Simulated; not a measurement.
One thermal frame of Si2W, cell Si36W18, first heated far above this temperature, then brought to it, below the measured melting point of 2433 K (tabulated, unchecked) (supercooled) [in the run: it was liquid; mean temperature 2191 K (target 2190 K); density 7.69 g/cm³, volume +28 % from the start crystal's; mean pressure -1.1 GPa against a target of 0], 2190 K, computed (plane waves, PAW) at several levels on the same positions and k-sampling (2x2x2 mesh shifted by half a step); no spin polarisation or spin-orbit coupling.

The frame comes from MD with PBE. The base level is PBE (cutoff 420 eV), whose static pressure on this k-sampling is -4.2 GPa. On the run's last frame a denser k-mesh moved the forces by 0.021 eV/Å rms, the static pressure by -0.01 GPa and the free energy by 0 meV/atom, which is about how far such values are converged. That check is the base level's. Differences between levels on one k-sampling err less than the absolute values. Cutoffs of the other levels: 500 eV for r2SCAN, the files' default (420 eV for most) otherwise. Volume per atom 17.28 Å³.

```tsv
level	static pressure less the base's (GPa)	rms force change from the base (eV/Å)	cost
PBE	0	0	(base)
r2SCAN	(withheld)	(withheld)	(not compared)
```

**Question.** What belongs in the gaps?

**Answer.** 
- r2SCAN, static pressure less the base's (GPa): -2.5
- r2SCAN, rms force change from the base (eV/Å): 0.09

The program is a code for electronic structure.
